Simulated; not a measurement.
Antifluorite K2O: band gap by level of theory

No measured value is used here.

Put these levels in order of the band gap that they give for antifluorite K2O, smallest first: LDA, PBE, r²SCAN.

LDA (1.61 eV), PBE (1.78 eV), r²SCAN (2.13 eV)

Computed values are for a static lattice.  Values are at the measured cell. Cutoffs differ between the levels. The program's density-functional and Hartree–Fock values are scalar-relativistic unless marked +SOC, with PAW data made under PBE.
